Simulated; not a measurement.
Take Al₂Pt (space group Fm-3m, No. 225; a = 5.947 Å; relaxed with 0.1 eV smearing) as the base. Axes: x, y, z lie along the cube axes.

Method: DFT with PBE, PAW potentials and a 420 eV plane-wave cutoff, without spin-orbit coupling.

Strains are applied to the cell and any free atomic positions relax; under biaxial strain the out-of-plane vector relaxes too.

One change was made to it. Results:

```json
[
 {"quantity": "shortest interatomic distance", "base": "2.575 Å", "after": "2.555 Å"},
 {"quantity": "energy relative to the base (free energy F)", "base": "0 meV/atom", "after": "+5.7 meV/atom"}
]
```

Question: Which of these changes matches the shifts?
(A) biaxial strain +2.08 %, plane normal [111], relaxed out of plane
(B) biaxial strain −2.50 %, plane normal [111], relaxed out of plane
(C) biaxial strain −1.67 %, plane normal [111], relaxed out of plane
(D) biaxial strain −0.42 %, plane normal [111], relaxed out of plane
(E) biaxial strain +1.25 %, plane normal [111], relaxed out of plane

Answer: C, biaxial strain −1.67 %, plane normal [111], relaxed out of plane. For comparison, the energy relative to the base in the other runs: biaxial strain +2.08 %, plane normal [111], relaxed out of plane gives +8.8 meV/atom; biaxial strain +1.25 %, plane normal [111], relaxed out of plane gives +3.2 meV/atom; biaxial strain −0.42 %, plane normal [111], relaxed out of plane gives +0.4 meV/atom; biaxial strain −2.50 %, plane normal [111], relaxed out of plane gives +13 meV/atom.

Whether these cells are dynamically stable was not tested. All final runs are without spin polarisation.
